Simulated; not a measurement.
Consider CaF2 (space group Pmc2_1, No. 26; a cell from a computed database, its experimental status unchecked).

```
CaF2
1.0
    3.46966     0.00000     0.00000
    0.00000     4.10548     0.00000
    0.00000     0.00000     5.87606
Ca F
2 4
Direct
  0.00000   0.14409   0.70213
  0.00000   0.85591   0.20213
  0.50000   0.08857   0.97951
  0.50000   0.91143   0.47951
  0.00000   0.63246   0.85136
  0.00000   0.36754   0.35136
```

The other end (x = 1) is BaF2 (space group Pmc2_1, No. 26; a hypothetical phase, not in the database extracts checked): 20.42 Å³/atom, gap 5.91 eV; this end may not be an ambient phase.

Calculations: DFT with PBEsol, PAW potentials and a 420 eV plane-wave cutoff, no spin-orbit coupling.

Before the change:

The band gap is 6.32 eV and the shortest interatomic distance comes out as 2.188 Å.

Now apply this change: a fraction x = 0.25 of the Ca sites is given to Ba, ordered in a cell of 12 atoms (starting symmetry Cm) and fully relaxed.

Starting cell:

```
CELL_PARAMETERS angstrom
      0.00000    -4.25843     0.00000
     -3.59893     0.00000     6.09498
     -3.59893     0.00000    -6.09498
ATOMIC_POSITIONS crystal
  Ca 0.85591 0.35107 0.64893
  Ca 0.85591 0.85107 0.14893
  Ba 0.14409 0.10107 0.89893
  Ca 0.14409 0.60107 0.39893
  F  0.91143 0.23975 0.26025
  F  0.91143 0.73975 0.76025
  F  0.08857 0.98975 0.51025
  F  0.08857 0.48975 0.01025
  F  0.36754 0.42568 0.57432
  F  0.36754 0.92568 0.07432
  F  0.63246 0.17568 0.82432
  F  0.63246 0.67568 0.32432
```

Q: How does this affect the band gap?

A: The band gap drops by 0.26 eV, from 6.32 eV to 6.06 eV.

Q: Estimate the effect on the gap character.

A: The gap character (in this cell's own zone, which can be folded) comes out as indirect, M₂ → Γ.

Q: Estimate the effect on the mixing energy.

A: The mixing energy comes out as +23 meV/atom (against an end that may be hypothetical).

Q: What happens to the shortest interatomic distance?

A: The shortest interatomic distance falls by 0.028 Å (2.188 Å → 2.160 Å).

Each cell is one ordered arrangement of few atoms, which overstates ordering effects compared with a random alloy. Whether these cells are dynamically stable was not tested. k-point labels follow each cell's own Brillouin zone.
